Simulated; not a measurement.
Cell and atoms of amorphous Si21O42 on fcc Ir (111): The frame is taken from a snapshot of dynamics held at 1485 K (mean kinetic temperature of the stretch 1613 K), run with the CHGNet potential and a short-range wall. O atoms were pushed apart under 1.9 Å during the dynamics, to hinder bonds among them. The film was packed at a set density and make-up, and crystal atoms are held in the hot stages. The stretch lasted under a few ps.

```yaml
crystal:
  lattice:
    - [8.21159, 0.00000, 0.00000]
    - [0.00000, 9.48193, 0.00000]
    - [0.00000, 0.00000, 21.22971]
  atoms:
    - { symbol: Ir, position: [0.01241, 0.14387, 0.00951] }
    - { symbol: Ir, position: [0.13676, 0.39685, 0.01487] }
    - { symbol: Ir, position: [0.01762, 0.63438, 0.00121] }
    - { symbol: Ir, position: [0.15225, 0.88668, 0.99405] }
    - { symbol: Ir, position: [0.32821, 0.15625, 0.00967] }
    - { symbol: Ir, position: [0.51587, 0.39950, 0.02189] }
    - { symbol: Ir, position: [0.33427, 0.64143, 0.01005] }
    - { symbol: Ir, position: [0.44960, 0.90723, 0.01805] }
    - { symbol: Ir, position: [0.65919, 0.13365, 0.01095] }
    - { symbol: Ir, position: [0.83545, 0.41829, 0.02292] }
    - { symbol: Ir, position: [0.66387, 0.63883, 0.00271] }
    - { symbol: Ir, position: [0.80432, 0.89192, 0.99991] }
    - { symbol: Ir, position: [0.16667, 0.08334, 0.11940] }
    - { symbol: Ir, position: [0.00000, 0.33333, 0.11940] }
    - { symbol: Ir, position: [0.16667, 0.58333, 0.11940] }
    - { symbol: Ir, position: [0.00000, 0.83333, 0.11940] }
    - { symbol: Ir, position: [0.50000, 0.08334, 0.11940] }
    - { symbol: Ir, position: [0.33333, 0.33333, 0.11940] }
    - { symbol: Ir, position: [0.50000, 0.58333, 0.11940] }
    - { symbol: Ir, position: [0.33333, 0.83333, 0.11940] }
    - { symbol: Ir, position: [0.83333, 0.08334, 0.11940] }
    - { symbol: Ir, position: [0.66667, 0.33333, 0.11940] }
    - { symbol: Ir, position: [0.83333, 0.58333, 0.11940] }
    - { symbol: Ir, position: [0.66667, 0.83333, 0.11940] }
    - { symbol: Ir, position: [0.00000, 0.00000, 0.22468] }
    - { symbol: Ir, position: [0.16667, 0.25000, 0.22468] }
    - { symbol: Ir, position: [0.00000, 0.50000, 0.22468] }
    - { symbol: Ir, position: [0.16667, 0.74999, 0.22468] }
    - { symbol: Ir, position: [0.33333, 0.00000, 0.22468] }
    - { symbol: Ir, position: [0.50000, 0.25000, 0.22468] }
    - { symbol: Ir, position: [0.33333, 0.50000, 0.22468] }
    - { symbol: Ir, position: [0.50000, 0.74999, 0.22468] }
    - { symbol: Ir, position: [0.66667, 0.00000, 0.22468] }
    - { symbol: Ir, position: [0.83333, 0.25000, 0.22468] }
    - { symbol: Ir, position: [0.66667, 0.50000, 0.22468] }
    - { symbol: Ir, position: [0.83333, 0.74999, 0.22468] }
    - { symbol: Ir, position: [0.99064, 0.14636, 0.32847] }
    - { symbol: Ir, position: [0.15764, 0.39567, 0.33379] }
    - { symbol: Ir, position: [0.98555, 0.64635, 0.32675] }
    - { symbol: Ir, position: [0.15441, 0.92024, 0.31905] }
    - { symbol: Ir, position: [0.30423, 0.14286, 0.33612] }
    - { symbol: Ir, position: [0.51995, 0.39750, 0.33126] }
    - { symbol: Ir, position: [0.30047, 0.66326, 0.33336] }
    - { symbol: Ir, position: [0.49207, 0.89563, 0.33511] }
    - { symbol: Ir, position: [0.64120, 0.15895, 0.33564] }
    - { symbol: Ir, position: [0.84728, 0.41023, 0.33442] }
    - { symbol: Ir, position: [0.64103, 0.66153, 0.33747] }
    - { symbol: Ir, position: [0.79837, 0.92890, 0.33538] }
    - { symbol: Si, position: [0.98118, 0.40565, 0.91136] }
    - { symbol: Si, position: [0.10636, 0.21490, 0.64445] }
    - { symbol: Si, position: [0.93139, 0.06087, 0.56705] }
    - { symbol: Si, position: [0.69154, 0.15723, 0.77651] }
    - { symbol: Si, position: [0.72129, 0.61281, 0.50796] }
    - { symbol: Si, position: [0.87310, 0.39607, 0.72445] }
    - { symbol: Si, position: [0.42461, 0.79944, 0.48803] }
    - { symbol: Si, position: [0.07056, 0.79911, 0.83525] }
    - { symbol: Si, position: [0.05236, 0.74275, 0.52345] }
    - { symbol: Si, position: [0.78472, 0.67328, 0.91136] }
    - { symbol: Si, position: [0.52690, 0.38458, 0.48485] }
    - { symbol: Si, position: [0.62139, 0.11919, 0.64583] }
    - { symbol: Si, position: [0.36402, 0.45222, 0.87395] }
    - { symbol: Si, position: [0.46868, 0.85915, 0.61865] }
    - { symbol: Si, position: [0.17567, 0.54291, 0.77146] }
    - { symbol: Si, position: [0.12879, 0.74546, 0.66416] }
    - { symbol: Si, position: [0.44257, 0.38991, 0.61785] }
    - { symbol: Si, position: [0.69803, 0.21145, 0.91371] }
    - { symbol: Si, position: [0.65378, 0.59401, 0.64982] }
    - { symbol: Si, position: [0.61752, 0.06410, 0.47981] }
    - { symbol: Si, position: [0.02428, 0.97844, 0.73488] }
    - { symbol: O, position: [0.70887, 0.45081, 0.47536] }
    - { symbol: O, position: [0.59748, 0.76223, 0.66489] }
    - { symbol: O, position: [0.24752, 0.74998, 0.47986] }
    - { symbol: O, position: [0.22604, 0.62183, 0.70766] }
    - { symbol: O, position: [0.59663, 0.05957, 0.71746] }
    - { symbol: O, position: [0.89957, 0.66775, 0.49604] }
    - { symbol: O, position: [0.67781, 0.02158, 0.40503] }
    - { symbol: O, position: [0.80769, 0.07623, 0.63103] }
    - { symbol: O, position: [0.87399, 0.05998, 0.77523] }
    - { symbol: O, position: [0.42179, 0.45151, 0.54403] }
    - { symbol: O, position: [0.97864, 0.81721, 0.70743] }
    - { symbol: O, position: [0.53670, 0.40298, 0.90352] }
    - { symbol: O, position: [0.87033, 0.75935, 0.85128] }
    - { symbol: O, position: [0.05792, 0.18467, 0.56934] }
    - { symbol: O, position: [0.73699, 0.31471, 0.76216] }
    - { symbol: O, position: [0.40137, 0.43444, 0.42494] }
    - { symbol: O, position: [0.33466, 0.45190, 0.79757] }
    - { symbol: O, position: [0.50639, 0.02569, 0.60623] }
    - { symbol: O, position: [0.59998, 0.29135, 0.64072] }
    - { symbol: O, position: [0.79239, 0.56232, 0.70327] }
    - { symbol: O, position: [0.18003, 0.83404, 0.90141] }
    - { symbol: O, position: [0.54278, 0.81033, 0.55168] }
    - { symbol: O, position: [0.14854, 0.65537, 0.81599] }
    - { symbol: O, position: [0.02942, 0.91292, 0.56091] }
    - { symbol: O, position: [0.44533, 0.95977, 0.45933] }
    - { symbol: O, position: [0.11353, 0.06586, 0.67543] }
    - { symbol: O, position: [0.17139, 0.36030, 0.89880] }
    - { symbol: O, position: [0.88499, 0.25501, 0.89324] }
    - { symbol: O, position: [0.30160, 0.59759, 0.92035] }
    - { symbol: O, position: [0.94539, 0.32500, 0.66242] }
    - { symbol: O, position: [0.48353, 0.50799, 0.66581] }
    - { symbol: O, position: [0.14955, 0.91903, 0.79058] }
    - { symbol: O, position: [0.74265, 0.54390, 0.58388] }
    - { symbol: O, position: [0.08325, 0.67894, 0.59530] }
    - { symbol: O, position: [0.79738, 0.05826, 0.50999] }
    - { symbol: O, position: [0.27815, 0.84896, 0.64235] }
    - { symbol: O, position: [0.62019, 0.12873, 0.84894] }
    - { symbol: O, position: [0.58498, 0.68291, 0.46478] }
    - { symbol: O, position: [0.87777, 0.53003, 0.88186] }
    - { symbol: O, position: [0.26684, 0.31540, 0.63894] }
    - { symbol: O, position: [0.54619, 0.21538, 0.49573] }
    - { symbol: O, position: [0.02431, 0.42525, 0.76633] }
```

Calculation: PBE, scalar-relativistic without spin-orbit coupling (plane waves to 420 eV, PAW). Sampling: a 2×2×1 Γ-centred mesh; Fermi-Dirac width 0.1 eV; no spin polarisation.

### Question
What static pressure (without the ions' kinetic part) does the frame have on this sampling and cutoff?

### Answer
-0.58 GPa

### Question
Which atoms bear the largest forces, and how large is the r.m.s. force component?

### Answer
Si63 (8.79 eV/Å along [0.15, -0.79, -0.59]), O92 (6.45 eV/Å along [-0.21, 0.63, 0.75]), Si57 (6.30 eV/Å along [0.58, 0.54, 0.61]), O72 (6.02 eV/Å along [-0.93, -0.24, 0.29]), Si50 (5.82 eV/Å along [-0.21, 0.88, -0.42]), Si52 (5.75 eV/Å along [0.19, -0.98, 0.08]), Si56 (5.42 eV/Å along [-0.15, 0.23, 0.96]), Si55 (5.37 eV/Å along [0.96, 0.04, -0.28]). The r.m.s. component is 1.61 eV/Å.
